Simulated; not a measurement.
An input for the program (PBEsol) and the part of its output that reports the quasi-harmonic study. Lengths are of the primitive cell.

Input:
```yaml
crystal:
  lattice:
    - [3.0692457853, 0.0, 0.0]
    - [-1.5346228926, 2.6580448205, 0.0]
    - [0.0, 0.0, 3.4830288486]
  atoms:
    - { symbol: Mg, position: [0.0, 0.0, 0.0] }
    - { symbol: B, position: [0.6666666667, 0.3333333333, 0.5] }
    - { symbol: B, position: [0.3333333333, 0.6666666667, 0.5] }
kpoints:
  mp_grid: { grid: [12, 12, 9] }
hamiltonian:
  xc: pbesol
  pseudopotentials: { kind: paw }
scf:
  occupations: { method: methfessel_paxton, width: 0.15 }
phonons:
  method: dfpt
  qmesh: [4, 4, 3]
  temperatures: { t_max: 1000, t_step: 25 }
  thermal_expansion: {}
checkpoint:
  write: run
```

```
--- Thermal expansion: 19 cells in 3 rounds, 0 GPa ---
  no lower state was reached at cell 6; its state was not examined: fill_not_monotonic
  without vibrations: a 3.06659, b 3.06659, c 3.48668 Å, V 28.3957 Å³, B 146.99 GPa
  at 0 K: a 3.07819, b 3.07819, c 3.50441 Å, V 28.7565 Å³, B 142.63 GPa
  zero-point expansion: a +0.378, b +0.378, c +0.508, V +1.271 %
      T/K        a/Å        b/Å        c/Å       V/Å³ | expansion of a, b, c, V (1e-6/K)   | that of V in the mean from 25 °C | C_P, C_V (J/mol K of the cell) | B_T, B_S (GPa)
     0.00    3.07819    3.07819    3.50441    28.7565 |    0.00    0.00    0.00    0.00 |   12.48 |     0.000     0.000 |   142.63   142.63
   100.00    3.07828    3.07828    3.50482    28.7615 |    1.10    1.10    4.27    6.47 |   17.90 |    11.043    11.032 |   142.42   142.55
   200.00    3.07901    3.07901    3.50768    28.7987 |    3.66    3.66   11.40   18.73 |   23.01 |    34.168    33.996 |   141.29   142.01
   298.15    3.08045    3.08045    3.51234    28.8639 |    5.72    5.72   15.26   26.70 |       - |    49.931    49.415 |   139.62   141.08
   375.00    3.08194    3.08194    3.51673    28.9280 |    6.79    6.79   17.19   30.78 |   28.89 |    57.781    56.926 |   138.11   140.18
   475.00    3.08418    3.08418    3.52313    29.0227 |    7.67    7.67   19.06   34.40 |   31.12 |    64.395    63.059 |   135.98   138.86
   575.00    3.08663    3.08663    3.53013    29.1266 |    8.17    8.17   20.62   36.97 |   32.88 |    68.683    66.840 |   133.72   137.40
   675.00    3.08920    3.08920    3.53768    29.2376 |    8.44    8.44   22.12   39.00 |   34.36 |    71.690    69.316 |   131.34   135.84
   775.00    3.09183    3.09183    3.54579    29.3545 |    8.53    8.53   23.70   40.76 |   35.64 |    73.966    71.032 |   128.85   134.17
   875.00    3.09446    3.09446    3.55451    29.4768 |    8.47    8.47   25.48   42.42 |   36.81 |    75.814    72.285 |   126.24   132.40
   975.00    3.09705    3.09705    3.56394    29.6046 |    8.25    8.25   27.60   44.10 |   37.92 |    77.419    73.245 |   123.49   130.53
  stiffness (GPa) against the strains that keep the symmetry, 3 along the crystal's axis
    without vibrations: C11 + C12 507.52, C13 28.19, C33 279.16
  the static fit leaves 0.004 meV an atom of the energies and, of the stresses, 0.004 GPa of each cell's largest along a strain (root mean squares over the cells), whose Pulay part it has at -0.011 GPa
  vibrations' free energy: its fit leaves 0.0019 meV an atom at the most
  the electrons' free energy at temperature is in it; its fit leaves 0.0008 meV an atom at the most
  free energies summed between the sampled wave vectors
  estimated error of the fitted expansion in any direction: up to 0.817e-6/K, at 1000 K (an estimate, not a bound: it was exceeded on models of known expansion)
  by sums over the sampled wave vectors an expansion of the volume parts by up to 0.16e-6/K
  by a static energy of one degree less an expansion of the volume parts by up to 0.05e-6/K
  the FFT grids of the static calculations differ: 24 × 24 × 25, 24 × 24 × 27
```

Warnings of the run: completed_step_reentered, occupations_restored, phonon_interpolation_lacks_quadrupole_term, relax_continuation, seed_accepted, thermal_expansion_settings, resumed_after_interruption.

Whether this phase is the stable one at each condition was not tested.

The program is a first-principles code.
